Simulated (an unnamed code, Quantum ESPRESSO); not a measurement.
# Nb3B4 (Immm, 7 atoms in the cell) computed with different codes at matched settings

Self-consistent single point.

```xyz
7
Lattice="-1.5934 1.6750 7.1484 1.5934 -1.6750 7.1484 1.5934 1.6750 -7.1484" Properties=species:S:1:pos:R:3 pbc="T T T"
Nb     1.5934     0.0000     2.6415
Nb     0.0000     1.6750     4.5069
Nb     0.0000     0.0000     0.0000
B      0.0000     0.0000     6.2272
B      0.0000     0.0000     8.0695
B      1.5934     0.0000     5.2563
B      0.0000     1.6750     1.8920
```

Shared settings, as the unnamed code writes them: kpoints.mp_grid.grid = 5 5 5; scf.occupations.method = fermi_dirac; scf.occupations.width = 0.0073 Ry. Potentials and cutoffs stand in the table.

```json
[
 {"code": "unnamed code", "model": "PBEsol, PAW files made with PBE", "pressure (GPa)": "-14.84", "largest force (eV/Å)": "0.125", "cutoff": "30.9 Ry"},
 {"code": "Quantum ESPRESSO", "model": "PBEsol, GBRV 1.5 ultrasoft (PBESOL) pseudopotentials", "pressure (GPa)": "-14.92", "largest force (eV/Å)": "0.120", "cutoff": "40 Ry"}
]
```

On the unnamed code's run: spin polarisation is off.

The spread over the programs that give each value: pressure within 0.08 GPa; largest force within 0.005 eV/Å.

The unnamed code's pressure is given at a fixed set of plane waves, as the other plane-wave codes print theirs; with its correction for the finite basis it is -14.77 GPa.

On the base mesh (7 7 7) the same programs gave: the unnamed code pressure -14.81 GPa, largest force 0.047 eV/Å; Quantum ESPRESSO pressure -14.89 GPa, largest force 0.042 eV/Å. So the largest force in the table is far from converged with the k-mesh, though the two codes agree on it; the pressure hardly changes.

The starting cell comes from a database of computed structures (which also holds hypothetical and non-ambient phases and stackings), without a prior relaxation at this level. Its lattice was rescaled by a random factor within 2.5 % of one.

Keys are those of the unnamed code.
